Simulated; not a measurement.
fcc Pd (1 1 0) on silicon (1 1 0) (film strained to the substrate, faces as cut)

A periodic stack without vacuum, fcc Pd (1 1 0) on silicon (1 1 0) (film strained to the substrate, faces as cut): substrate slab Si16, film Pd16, surface cells [[0, -1], [1, -1]] and [[1, 0], [1, 2]], film strained by -1.9 and -1.9 %, faces Si/Si and Pd/Pd as cut (like faces can put a slab off its formula).

The start was prepared with a machine-learned potential, and the result is one local minimum, with the in-plane cell held and forces under 0.04 eV/Å; the film can end far from its bulk form.

Level of theory: PBE (plane waves to 420 eV, PAW). Spin–orbit coupling is left out; the runs are not spin-polarised; PBE gaps are too small against experiment. Its k-point mesh 10×6×1, Fermi–Dirac width 0.05 eV.

- interface area: 21.2 Å²
- period: 26.04 Å
- gaps between the outermost planes at the two interfaces: 0.73 and -1.73 Å
- Pd–Si contacts across the interfaces within 1.22 times the sum of covalent radii: 23, mean 2.48 Å

```yaml
crystal:
  lattice:
    - [3.86457, -0.00118, 0.17099]
    - [3.86313, 5.46831, 0.25321]
    - [2.50913, -0.04263, 26.17673]
  atoms:
    - { symbol: Si, position: [0.37895, 0.60753, 0.09917] }
    - { symbol: Si, position: [0.62440, 0.85923, 0.10139] }
    - { symbol: Si, position: [0.28560, 0.06002, 0.02501] }
    - { symbol: Si, position: [0.45677, 0.45247, 0.95146] }
    - { symbol: Si, position: [0.24218, 0.60407, 0.24810] }
    - { symbol: Si, position: [0.49339, 0.85279, 0.24816] }
    - { symbol: Si, position: [0.30586, 0.11182, 0.17474] }
    - { symbol: Si, position: [0.55909, 0.35809, 0.17388] }
    - { symbol: Si, position: [0.10942, 0.59700, 0.39600] }
    - { symbol: Si, position: [0.36278, 0.84163, 0.39591] }
    - { symbol: Si, position: [0.17561, 0.09967, 0.32225] }
    - { symbol: Si, position: [0.42709, 0.34817, 0.32230] }
    - { symbol: Si, position: [0.83775, 0.47930, 0.55014] }
    - { symbol: Si, position: [0.35098, 0.94086, 0.55030] }
    - { symbol: Si, position: [0.05316, 0.08877, 0.46942] }
    - { symbol: Si, position: [0.28702, 0.34080, 0.46964] }
    - { symbol: Pd, position: [0.76354, 0.45125, 0.64249] }
    - { symbol: Pd, position: [0.26140, 0.95634, 0.64291] }
    - { symbol: Pd, position: [0.06305, 0.70839, 0.58442] }
    - { symbol: Pd, position: [0.56970, 0.20886, 0.57838] }
    - { symbol: Pd, position: [0.16274, 0.94634, 0.75375] }
    - { symbol: Pd, position: [0.66850, 0.44549, 0.75272] }
    - { symbol: Pd, position: [0.46410, 0.19955, 0.69812] }
    - { symbol: Pd, position: [0.96315, 0.70003, 0.69864] }
    - { symbol: Pd, position: [0.57588, 0.43244, 0.86187] }
    - { symbol: Pd, position: [0.06296, 0.94105, 0.86527] }
    - { symbol: Pd, position: [0.86620, 0.69282, 0.80816] }
    - { symbol: Pd, position: [0.36823, 0.19052, 0.80870] }
    - { symbol: Pd, position: [0.99976, 0.88604, 0.98512] }
    - { symbol: Pd, position: [0.79169, 0.48897, 0.01778] }
    - { symbol: Pd, position: [0.26410, 0.17967, 0.93165] }
    - { symbol: Pd, position: [0.76915, 0.68386, 0.91804] }
```
